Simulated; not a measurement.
# C: stress against strain

C (diamond, Fd-3m, 5.695 Å³/atom at rest) under an equal strain ε in the (001) plane with the normal axis free, as in a coherent film. PBE in a plane-wave DFT program (PAW, default set), 420 eV, 16×16×16 Γ-centred mesh, Fermi-Dirac smearing 0.05 eV; ions are relaxed within the symmetry of each cell. Stress is positive for a compressed cell.

Here s stands for strain and y for stress xx.

| strain (%) | stress xx (GPa) |
|---|---|
| -3.00 | ? |
| -1.50 | 18.18 |
| -1.00 | 11.89 |
| -0.50 | 5.84 |
| 0.00 | 0.00 |
| 0.50 | -5.62 |
| 1.00 | -11.03 |
| 1.50 | -16.24 |

Problem. Using a straight line, estimate the missing y at s = -3.00 from the other rows, showing the fit.

Solution. Means: s 0, y 0.431. About the means, the sum of products is -80.280 and the sum of squares of s is 7.0000; the slope is their ratio. Least squares gives y = 0.431 - 11.4686·s. Residuals (row less fit): 0.546, -0.010, -0.325, -0.431, -0.317, 0.008, 0.532; standard error 0.441 (degrees of freedom: 5). The slope gives the biaxial elastic modulus of this plane = 1147 ± 17 GPa. At the withheld row, y = 0.431 - 11.4686 × (-3.0) = 34.837 GPa. The calculation gives 38.47 GPa, 3.633 GPa above the prediction (6.6 % of the range of y in the table). The row lies outside the fitted rows, so this is an extrapolation. From the scatter of the fitted rows alone, a prediction at this place has a standard error of 0.688 GPa, so the miss is 5.3 times that.

One order more, fitted to all 13 runs of the series, follows each within 0.07, so the miss is the next term of a smooth law. Rows are the converged runs of the series near zero and its far end; series whose fitted rows scatter by over a few per cent of the range, as at a crossing or softening among them, aren't shown in this form. Most that stay on the fit to the last digits aren't either.
